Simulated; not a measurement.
Unnamed-code run on Mg₆AlMo (P1, 8 atoms in the cell): self-consistent single point.

Level of theory: RPBE, PAW files made with PBE (plane waves; the unnamed code).

```yaml
crystal:
  lattice:
    - [4.95844, 0.00000, 0.00000]
    - [0.00000, 2.95178, 5.38265]
    - [0.00000, -2.95178, 5.38265]
  atoms:
    - { symbol: Mg, position: [0.49850, 0.66856, 0.16548] }
    - { symbol: Mg, position: [0.50175, 0.17130, 0.66889] }
    - { symbol: Mg, position: [0.99977, 0.82267, 0.34610] }
    - { symbol: Mg, position: [0.99724, 0.35050, 0.82074] }
    - { symbol: Mg, position: [0.00008, 0.32590, 0.33088] }
    - { symbol: Mg, position: [0.00164, 0.82486, 0.81969] }
    - { symbol: Al, position: [0.50074, 0.16481, 0.17105] }
    - { symbol: Mo, position: [0.50029, 0.67140, 0.67715], spin: 2.0 }
```
(The spins are starting values, not results.)

Reference input (self-consistent single point, DFT, PBEsol, plane waves, PAW files made with PBE): basis.ecutwfc = 30.9 Ry; kpoints.mp_grid.grid = 5 5 5; hamiltonian.xc = pbesol; hamiltonian.pseudopotentials = {kind: paw} (the program's default PAW files); magnetization.spin_polarized = true; scf.occupations.method = gaussian; scf.occupations.width = 0.02 Ry. This run's input differs from it in these lines:

Unnamed-code input:
```diff
@@ -20,3 +20,3 @@
 hamiltonian:
-  xc: pbesol
+  xc: rpbe
   pseudopotentials:
```

Output (repeated stretches shortened):

```
SCF iter   1: F=—  HF=-17062.729651 eV  |F-HF|=—  |Δ(HF+E_count)|=         —  Δρ=4.68e-2 (↑4.68e-2 ↓2.36e-2)  dr2=1.63e1  dr2_m=2.37e-1  M=1.098 μB ∫|m|=1.341 μB  β_m=0.30  ethr=3.10e-3  ⟨swp⟩=8.3  Hψ=26855  notcnv=0
Mixer restart at iter 1: flushing history
all-band conjugate gradients solve this SCF's bands
preconditioner: auto → Kerker (q_TF=auto, 2.421 Å⁻¹)
spin=Collinear: Kerker preconditioning applied to the charge; magnetization (m = ρ↑ − ρ↓) channel mixes plain (no charge-response kernel on spin).
   [... lines left out ...]
SCF iter  16: F=—  HF=-17061.871229 eV  |F-HF|=—  |Δ(HF+E_count)|=   1.55e-8  Δρ=4.27e-7 (↑4.27e-7 ↓2.72e-7)  dr2=6.46e-10  dr2_m=1.07e-10  M=0.319 μB ∫|m|=0.391 μB  β_m=1.00  ethr=8.95e-12  ⟨swp⟩=3.0  Hψ=12403  notcnv=0  defer=266
SCF iter  17: F=-17061.871229 eV  HF=-17061.871229 eV  |F-HF|=2.18e-11  |Δ(HF+E_count)|=  4.18e-10  Δρ=6.87e-8 (↑6.87e-8 ↓6.64e-8)  dr2=3.84e-11  dr2_m=1.61e-12  M=0.320 μB ∫|m|=0.392 μB  ethr=1.00e-12  ⟨swp⟩=9.3  Hψ=23833  notcnv=0
SCF 1 converged in 17 iterations: F = -17061.871229 eV  dr2 = 3.84e-11
Magnetization: 0.3197 μB (38.6598 up, 38.3402 down)
Absolute magnetization: 0.3917 μB (∫|ρ↑−ρ↓|, with the PAW one-centre terms)
Spin contamination: 0.0087 ħ² per cell (⟨S²⟩ above its minimum at these occupations)
Per-site moments (μB) at R_I (Å): [(-0.0036601395952199026, 1.2168797843051047), (-0.0036546083876739053, 1.2168797843051047), (0.0029753459187571007, 1.1528765659016098), (0.0030905635344629333, 1.1528765659016098), (0.006594213748937147, [...]
Free energy (F): -17061.871229 eV
Internal energy: -17061.671351 eV  (E = F + TS)
E sigma→0 (E₀):  -17061.771290 eV
Entropy (-TS):   -0.199877 eV (-24.985 meV/atom)
Fermi energy:    7.844939 eV
--- Forces (eV/Å), atoms counted from 1 ---
  atom   1  Mg     0.04046005    -0.00035323     0.17480168
   [... lines left out ...]
  atom   8  Mo    -0.01496851     0.09425405    -0.14851288
--- Stress (GPa, compression-positive) ---
        1.839269      -0.000463       0.011555
       -0.000463       1.667671       0.084200
        0.011555       0.084200       1.820714
  P = ⅓ Tr σ = 1.7759 GPa (17.759 kbar)
  The stress holds the Pulay correction. Without it, at fixed plane waves, as pw.x and ABINIT print it: P = 1.7590 GPa
```

The run converged in 17 iterations. Against the reference run the pressure goes from -1.36 to 1.78 GPa, the largest force goes from 0.193 to 0.276 eV/Å and the size of the net moment goes from 0.00 to 0.04 μB/atom.

The starting cell comes from a database of computed structures (which also holds hypothetical and non-ambient phases and stackings), without a prior relaxation at this level. Its atoms were displaced at random from the sites of space group no. 38. The moments shrank to a small part of their start, a low-spin state that need not be the lowest. The unnamed code's pressure includes its estimate of the finite-basis (Pulay) stress.

Cost on one core of a shared machine: roughly 70 s.
